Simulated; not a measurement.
**BAs (model structure, started from the BeO type, P4₂/mnm, No. 136, 8 atoms in the cell): band gap by level of theory**

No measured value is used here.

Problem. Put these levels in order of the band gap that they give for BAs (model structure, started from the BeO type, P4₂/mnm, No. 136, 8 atoms in the cell), smallest first: HSE06, LDA, PBEsol+SOC, r²SCAN+SOC.

Solution. PBEsol+SOC (0.54 eV), LDA (0.65 eV), r²SCAN+SOC (0.80 eV), HSE06 (1.31 eV)

Computed values are for a static lattice. Spin–orbit coupling is included only where a level's name says +SOC; with heavier elements it mostly lowers gaps and can invert bands.  Values are at the PBEsol cell. Cutoffs and k meshes differ between the levels. The program's density-functional and Hartree–Fock values are scalar-relativistic unless marked +SOC, with PAW data made under PBE.

A model structure was made by putting elements into a prototype or built by hand; it is no filed structure, need not be a known phase, and can be a saddle point held by its symmetry.
